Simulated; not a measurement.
The reference is SiSe2 (space group Ibam, No. 72; a = 6.241 Å, b = 9.999 Å, c = 5.878 Å; made of chains). Axes: x, y, z lie along a, b, c of the conventional cell.

Method: Kohn–Sham DFT with the r2SCAN functional, run with PAW and 500 eV plane waves, spin-orbit coupling left out.

Before the change:

| Property | Result |
|---|---|
| Band gap | 2.31 eV |
| Smallest direct gap | 2.43 eV |
| Shortest interatomic distance | 2.284 Å |

It is then changed as follows: compressive biaxial strain of 1.21 % in the plane normal to [001], as in epitaxy on a mismatched substrate; the out-of-plane cell vector and the atoms relax.

Task: How does this affect the band gap?

Result: The band gap falls by 0.07 eV (2.31 eV → 2.24 eV).

Task: What happens to the smallest direct gap?

Result: The smallest direct gap shrinks by 0.04 eV (2.43 eV → 2.39 eV).

Task: What does the calculation give for the out-of-plane strain after the change?

Result: The out-of-plane strain amounts to +0.04 %.

Task: How does this affect the shortest interatomic distance?

Result: The shortest interatomic distance remains 2.284 Å.

Task: Predict the new in-plane stress.

Result: The mean in-plane stress (compression positive) is +0.2 GPa.

A biaxial case was relaxed in a doubled cell and then solved in the primitive one. No phonon test of stability was made. No dispersion term is included, though the crystal is made of layers, chains or molecules, so its spacings can come out too wide.
